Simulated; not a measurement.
```yaml
crystal:
  lattice:
    - [4.35602, 0.00000, 0.00000]
    - [-2.17801, 3.77243, 0.00000]
    - [0.00000, 0.00000, 35.90000]
  atoms:
    - { symbol: Te, position: [0.33333, 0.66667, 0.25349] }
    - { symbol: Bi, position: [0.66667, 0.33333, 0.30191] }
    - { symbol: Te, position: [0.00000, 0.00000, 0.35892] }
    - { symbol: Bi, position: [0.33333, 0.66667, 0.41589] }
    - { symbol: Te, position: [0.66667, 0.33333, 0.46451] }
    - { symbol: Te, position: [0.00000, 0.00000, 0.54065] }
    - { symbol: Sb, position: [0.66667, 0.33333, 0.58742] }
    - { symbol: Te, position: [0.33333, 0.66667, 0.64105] }
    - { symbol: Sb, position: [0.00000, 0.00000, 0.69488] }
    - { symbol: Te, position: [0.66667, 0.33333, 0.74128] }
```

Levels used, each named beside its values: PBE+D3(BJ) (plane waves to 420 eV, PAW); HSE06 (plane waves to 420 eV, PAW). Geometries and values that name no level are of the first. Spin–orbit coupling is left out; with elements this heavy it can move edges by tenths of an eV. Its k-point mesh 9×9×1, Fermi–Dirac width 0.01 eV. HSE06 ran on meshes of its own (6×6×1); its edges and gaps are taken over the mesh and over extra points off it, mostly where PBE has its edges. A dipole correction is on.

Name the layers and their stacking, and give its binding, gap and band alignment.

Sb2Te3 (1×1) on Bi2Te3 (1×1), started at antiparallel, shifted by (1/3,2/3) (facing atoms over hollows or bridges; layers strained to one cell).
step of the vacuum level across the stack (top less bottom): -0.06 eV
interaction energy of the frozen layers: -26.4 meV/Å²
interaction energy without the D3 term at this geometry: +0.7 meV/Å²
PBE gap over the mesh and listed points off it: 0.55 eV, direct
valence and conduction edges under the vacuum level of the lower face: 5.06 and 4.51 eV
HSE06 gap at the same geometry: 0.79 eV
valence and conduction offsets, upper less lower, from the shift of the potential inside the sheets: +0.23 and -0.31 eV
pair of offsets from the separate layers' vacuum levels: +0.29 and -0.25 eV
alignment: type I (straddling)
